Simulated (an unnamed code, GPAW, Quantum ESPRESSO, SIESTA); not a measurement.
## GaCo (P1, 2 atoms in the cell) computed with different codes at matched settings

Self-consistent single point.

```
GaCo
1.0
    2.84723     0.00000     0.00000
    0.00000     2.84723     0.00000
    0.00000     0.00000     2.84723
Ga Co
1 1
Direct
  0.50032   0.49863   0.50471
  0.99968   0.00137   0.99529
```
Moments meant for the start (each program seeds them in its own way; μB, in the order of the atoms Ga Co): 0.0 3.0.

All programs got the same cell, k-point mesh and kind of occupations, and the same starting moments (in the unnamed code's words: kpoints.mp_grid.grid = 7 7 7; magnetization.spin_polarized = true; scf.occupations.method = fermi_dirac; scf.occupations.width = 0.0073 Ry); potentials, basis and cutoffs are each program's usual ones.

```json
[
 {"code": "GPAW", "model": "PBE, GPAW PAW datasets PBE (gpaw-data 1.0.1)", "pressure (GPa)": "9.48", "largest force (eV/Å)": "0.211", "cutoff": "850 eV"},
 {"code": "SIESTA", "model": "GGA PBE, numerical atomic orbitals DZP, PseudoDojo PBE standard norm-conserving potentials (rewritten from UPF to PSML)", "pressure (GPa)": "7.80", "largest force (eV/Å)": "0.229", "cutoff": "grid 400 Ry"},
 {"code": "Quantum ESPRESSO", "model": "PBE, PSlibrary ultrasoft (PBE) pseudopotentials", "pressure (GPa)": "8.66", "largest force (eV/Å)": "0.209", "cutoff": "70 Ry"},
 {"code": "unnamed code", "model": "PBE, PAW files", "pressure (GPa)": "7.09", "largest force (eV/Å)": "0.201", "cutoff": "default"}
]
```

The spread over the programs that give each value: pressure within 2.39 GPa; largest force within 0.028 eV/Å.

The starting cell comes from a database of computed structures (which also holds hypothetical and non-ambient phases and stackings), without a prior relaxation at this level. Its atoms were displaced at random from the sites of space group no. 221. The starting moments vanished in all four programs: each run ended non-magnetic, so the differences don't come from different magnetic states. In the base run, with a pressure of about 7 GPa the cell is away from its equilibrium volume at this level.

Problem. Why do the programs differ, and what cannot be compared?

Solution. Differences of this kind can come from the potentials, where these differ, and from what each basis and cutoff leave unconverged. The valence holds different numbers of electrons (GPAW 12, SIESTA 30, Quantum ESPRESSO 22, the unnamed code 30). The zero of total energies and Fermi levels follows the potentials and each program's conventions, so they are not compared here. SIESTA uses small atom-centred bases, whose incompleteness enters pressures, forces and empty levels differently from a plane-wave cutoff. The unnamed code's pressure is given at a fixed set of plane waves, as the other plane-wave codes print theirs; with its correction for the finite basis it is 7.22 GPa. The unnamed code's smearing width was typed in Ry to four decimals, so it matches the others to within 1 per cent. In the pressure, the unnamed code (by 1.58) lies more than 1 GPa from the median of the plane-wave programs.

Left out of this page: ABINIT and FLEUR (stopped by limits of time or memory); Elk (not drawn, or without a comparable value).

Keys are those of the unnamed code.
